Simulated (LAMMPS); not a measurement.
Simulation of a free film of Si (diamond structure), 12 Å thick, normal along the third conventional axis, 648 atoms, heated at 2.5e+12 K/s.

Model: classical MD, pair style meam, file library.meam (library.meam-Si) (LAMMPS).

Question: Estimate the melting temperature on heating, the first temperature step at which 5 % of the atoms have moved over 2 Å, the largest step of potential energy beyond the harmonic rise for this model.

Answer: melting temperature on heating: about 1950 K (steps of 51 K); first temperature step at which 5 % of the atoms have moved over 2 Å: 1873 K; largest step of potential energy beyond the harmonic rise: 0.17 eV/atom.

Caution: the potential MEAM library.meam-Si is a first-neighbour MEAM set with a 4 Å cutoff, used here without a parameter file and away from the static properties it was fitted to.
